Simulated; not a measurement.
CdSe under load (space group P6_3mc), PBE with spin-orbit coupling, rigid bands. Condition of this run: biaxial stress in the c plane of -1.4 GPa (compression positive) (the target of the relaxation). Band gap 0.50 eV, N_c = 4.27e17 cm⁻³ and N_v = 1.66e19 cm⁻³ at 300 K, conductivity masses along z (a = (4.38, 0.00, 0.00) Å; b = (-2.19, 3.79, 0.00) Å; c = (0.00, 0.00, 6.91) Å) of 0.0680 mₑ (electrons) and 0.505 mₑ (holes). Take k_BT = 0.02585 eV.

What thermal injection velocity √(2k_BT/πm) limits a ballistic channel along the direction named?

2.06e7 cm/s for electrons and 7.57e6 cm/s for holes, a ratio of √(m_h/m_e) = 2.73, for dilute carriers.

Find the intrinsic carrier density and the intrinsic Fermi level.

n_i = √(N_c N_v) exp(−E_g/2k_BT) = 2.66e18 × exp(−9.67) = 1.7e14 cm⁻³. The level lies (k_BT/2) ln(N_v/N_c) = 47 meV from mid-gap (positive towards the conduction band). Each 0.1 eV added to the gap lowers n_i by a factor of 6.9.

Rigid bands with the computed gap, which PBE makes far too small for CdSe, so the real n_i is lower by many orders of magnitude; masses take one relaxation time for all states. Geometry: cell and atoms relaxed with PBEsol.
